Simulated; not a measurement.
Model: Si(100) 2x1 dimer surface, one row of 4 dimers, 5 layers, bottom layer H-capped and fixed, every top atom capped by H; cell 7.7 x 15.3 Å; two neighbouring H replaced by NH2; about 5 Å thick over the host's atoms, 24 atoms held; the lower dihydride is canted and the layers over it are shifted sideways by a few tenths of an Å, alike in all states. Level of theory: PBE-D3(BJ) (plane waves to 420 eV, PAW). k mesh 2 x 1 x 1. The slab states were run without spin polarisation. A thicker slab, a larger cell or a denser mesh can move such energies by a tenth of an eV or more. No zero-point or entropy terms are included. Each state was relaxed from one prepared geometry.

One SiH2Cl2 a cell is brought to Si(100)-2x1:H with two NH2. Relaxed result near the molecule:

```csv
atom,x (Å),y (Å),z (Å)
H(30),8.914,4.465,8.982
H(31),4.509,4.456,8.996
H(63),4.831,7.584,9.819
H(66),9.093,7.819,9.996
H(67),7.691,8.490,9.375
Si(a0),6.898,5.051,10.405
Cl(a1),5.366,5.773,11.606
Cl(a2),6.759,3.003,10.337
H(a3),8.167,5.437,11.070
H(a4),6.715,5.643,9.060
```

Problem. What is the adsorption energy against the free SiH2Cl2 and the slab before, and how much of it is dispersion?

Solution. -0.42 eV (negative: bound); the D3 term gives -0.48 eV of it. Its closest contacts to the rest of the cell: H(a3)...H(30) 2.42 Å, H(a4)...H(30) 2.50 Å, H(a4)...H(31) 2.51 Å.
